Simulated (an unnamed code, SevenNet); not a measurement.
For TaS2 (P6₃/mmc, No. 194; undistorted form, which takes a superstructure on cooling), the machine-learned potential SevenNet-0 (trained on PBE and PBE+U data) gives:

- lattice parameter a: 3.345 Å
- c axis length: 13.432 Å

Q: What does PBE-D4 (unnamed code, PAW) give for the same quantities?

A: 
- lattice constant a: 3.311 Å (decreases by 1.0 %)
- lattice parameter c: 11.979 Å (drops by 11 %)

Changes are worked out from the printed values.

Unless a cell is named, each level is at its own relaxed cell (SevenNet-0 21.69, PBE-D4 18.96 Å³/atom).

Levels without +SOC leave out spin–orbit coupling, which shifts energies and cells of such heavy elements.

Caveats: SevenNet-0 learnt from PBE data without a dispersion correction, and is run here without one, so its gap between the layers is wider than with PBE-D4; the stacking is the same. The unnamed code's density-functional and Hartree–Fock values are scalar-relativistic unless marked +SOC, with PAW data made under PBE.
